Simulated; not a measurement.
Consider Ta in the bcc (W type) structure (space group Im-3m, No. 229; a = 3.3206 Å; relaxed with 0.1 eV smearing). Axes: x, y, z lie along the cube axes.

Level of theory: PBE, PAW, cutoff 420 eV, no SOC, earlier PAW set.

A first run, uniaxial strain ε_xx = −1.32 %, gives secant values C11 ≈ 270 GPa and C12 ≈ 170 GPa from its stress. A second run applies isotropic strain −1.22 %.

**Question.** What does linear elasticity predict for the bulk modulus −ΔP/(ΔV/V₀) in the second run, and what does the run give?

**Answer.** Linear elasticity: (C11 + 2 C12)/3 = 200 GPa. The run gives 210 GPa; any difference comes from nonlinear terms at these strains and numerical noise.

No phonon test of stability was made. The final runs are not spin-polarised.
